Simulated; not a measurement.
System: P vacancy in NbP (I4_1md) (neutral cell). All values below come from PBE, PAW (plane waves to 420 eV).

48-site cell at the relaxed PBE lattice, a 2×2×2 k-point mesh shifted by half a step, smearing 0.10 eV, spin-restricted, no finite-size correction. Static, classical nuclei. Forms of the defect that were not tried may lie lower.

Barriers: single points on a 3×4×3 k-point mesh shifted by half a step at the bands' geometries (they differ from the bands' own by up to 0.14 eV, and are uncertain by about as much).

Relaxed starting cell (atoms counted from 1):

```yaml
crystal:
  lattice:
    - [10.04012, 0.00000, 0.00000]
    - [0.00000, 6.69341, 0.00000]
    - [0.00000, 0.00000, 11.43294]
  atoms:
    - { symbol: Nb, position: [0.16644, 0.25181, 0.00062] }
    - { symbol: Nb, position: [0.16646, 0.74749, 0.00061] }
    - { symbol: Nb, position: [0.49920, 0.24907, 0.00068] }
    - { symbol: Nb, position: [0.49920, 0.75019, 0.00068] }
    - { symbol: Nb, position: [0.83199, 0.25178, 0.00065] }
    - { symbol: Nb, position: [0.83194, 0.74749, 0.00064] }
    - { symbol: Nb, position: [0.16714, 0.99963, 0.25066] }
    - { symbol: Nb, position: [0.16573, 0.49966, 0.25078] }
    - { symbol: Nb, position: [0.49922, 0.99964, 0.24989] }
    - { symbol: Nb, position: [0.49921, 0.49964, 0.25085] }
    - { symbol: Nb, position: [0.83129, 0.99964, 0.25065] }
    - { symbol: Nb, position: [0.83272, 0.49965, 0.25077] }
    - { symbol: P, position: [0.99923, 0.49968, 0.08255] }
    - { symbol: P, position: [0.32954, 0.99965, 0.08329] }
    - { symbol: P, position: [0.33169, 0.49963, 0.08229] }
    - { symbol: P, position: [0.66886, 0.99965, 0.08326] }
    - { symbol: P, position: [0.66672, 0.49963, 0.08230] }
    - { symbol: P, position: [0.16378, 0.99966, 0.83574] }
    - { symbol: P, position: [0.16630, 0.49964, 0.83419] }
    - { symbol: P, position: [0.49920, 0.99964, 0.83361] }
    - { symbol: P, position: [0.49921, 0.49964, 0.83369] }
    - { symbol: P, position: [0.83461, 0.99966, 0.83579] }
    - { symbol: P, position: [0.83210, 0.49963, 0.83424] }
    - { symbol: Nb, position: [0.99922, 0.99965, 0.49969] }
    - { symbol: Nb, position: [0.99922, 0.49966, 0.49992] }
    - { symbol: Nb, position: [0.33240, 0.99966, 0.50060] }
    - { symbol: Nb, position: [0.33288, 0.49964, 0.50069] }
    - { symbol: Nb, position: [0.66602, 0.99965, 0.50060] }
    - { symbol: Nb, position: [0.66555, 0.49966, 0.50069] }
    - { symbol: Nb, position: [0.99920, 0.24989, 0.75023] }
    - { symbol: Nb, position: [0.99919, 0.74940, 0.75023] }
    - { symbol: Nb, position: [0.33223, 0.24939, 0.75152] }
    - { symbol: Nb, position: [0.33222, 0.74991, 0.75150] }
    - { symbol: Nb, position: [0.66619, 0.24937, 0.75151] }
    - { symbol: Nb, position: [0.66619, 0.74991, 0.75152] }
    - { symbol: P, position: [0.16560, 0.24984, 0.58331] }
    - { symbol: P, position: [0.16561, 0.74947, 0.58331] }
    - { symbol: P, position: [0.49920, 0.24875, 0.58381] }
    - { symbol: P, position: [0.49920, 0.75057, 0.58380] }
    - { symbol: P, position: [0.83282, 0.24985, 0.58328] }
    - { symbol: P, position: [0.83281, 0.74946, 0.58327] }
    - { symbol: P, position: [0.99922, 0.24562, 0.32964] }
    - { symbol: P, position: [0.99922, 0.75371, 0.32961] }
    - { symbol: P, position: [0.33218, 0.24953, 0.33326] }
    - { symbol: P, position: [0.33219, 0.74977, 0.33324] }
    - { symbol: P, position: [0.66624, 0.24953, 0.33327] }
    - { symbol: P, position: [0.66624, 0.74977, 0.33323] }
```

End state 1 differs by these moves (Å; atoms that move under 0.08 Å are left out):

```tsv
atom	element	Δx	Δy	Δz
18	P	-1.62	0.00	2.79
```

**Question.** Estimate the forward and backward barriers to end state 1 that PBE, PAW returns for this input.

**Answer.** forward 1.92 eV, backward 1.94 eV; at the saddle point atom 18 has neighbours 2 Nb at 2.42, 2 Nb at 2.54, 2 Nb at 2.76; P at 2.41 Å. The program found a first-order saddle point.
